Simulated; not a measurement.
**A computed series for RuSi: response to strain**

Start from RuSi in the CsCl type structure (space group Pm-3m, No. 221; a cell from a computed database, its experimental status unchecked; relaxed with 0.1 eV smearing).

```
RuSi
1.0
    2.91023     0.00000     0.00000
    0.00000     2.91023     0.00000
    0.00000     0.00000     2.91023
Si Ru
1 1
Direct
  0.50000   0.50000   0.50000
  0.00000   0.00000   0.00000
```

Cartesian axes are those of the cell as printed.

Strains are applied to the cell and any free atomic positions relax; under biaxial strain the out-of-plane vector relaxes too; under stress the whole cell relaxes.

The values are results of PBEsol, PAW, 420 eV (no SOC), not measurements.

Notes on the quantities. energy relative to the base: free energy F; pressure: mean of the normal stresses, compression positive.

```tsv
case	energy relative to the base	volume per atom	pressure	space group
base	0 meV/atom	12.32 Å³	0.0 GPa	Pm-3m (No. 221)
biaxial strain +0.30 %, plane normal [001], relaxed out of plane	+0.4 meV/atom	12.38 Å³	-1.2 GPa	P4/mmm (No. 123)
biaxial strain +0.38 %, plane normal [001], relaxed out of plane	+0.7 meV/atom	12.39 Å³	-1.5 GPa	P4/mmm (No. 123)
isotropic strain −3.05 %	+99 meV/atom	11.23 Å³	31.7 GPa	Pm-3m (No. 221)
isotropic strain +3.43 %	+99 meV/atom	13.64 Å³	-22.0 GPa	Pm-3m (No. 221)
tensor shear ε_yz = −1.58 %	+3.4 meV/atom	12.32 Å³	0.3 GPa	Cmmm (No. 65)
uniaxial stress, 5 GPa compression along x	+1.9 meV/atom	12.25 Å³	–	P4/mmm (No. 123)
```

Stability under load was not tested beyond the relaxation. All final runs are without spin polarisation.
